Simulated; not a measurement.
Surface energy of the (21-30) surface of WC-type MoN in its 1x1 cell (cut with top plane Mo, bottom plane N), outermost plane spacing 0.31 Å in the ideal cut, worked from total energies, which count from the potentials' own zero.

All values below come from PBE (plane waves to 420 eV, PAW).

Model: 24-atom slab, Mo12N12, 10.7 Å thick at the start, 13x5x1 mesh, Fermi-Dirac 0.1 eV, dipole correction, all atoms relaxed; symmetry of the start imposed; no spin, no spin-orbit, no U.

```
quantity                                              value
-------------------------------------------  --------------
slab, Mo12N12                                -64082.8466 eV
bulk cell, MoN, on the slab's in-plane mesh   -5340.6368 eV
area of one face                                  21.657 Å²
```

**Question.** What surface energy follows, as the mean over the slab's two faces?

**Answer.** the slab holds N = 12 bulk cells, so E(slab) − N·E(bulk) = 4.795 eV. Divided by 2A = 43.31 Å² this is 110.7 meV/Å², and with 1 eV/Å² = 16.02 J/m², γ = 1.77 J/m².
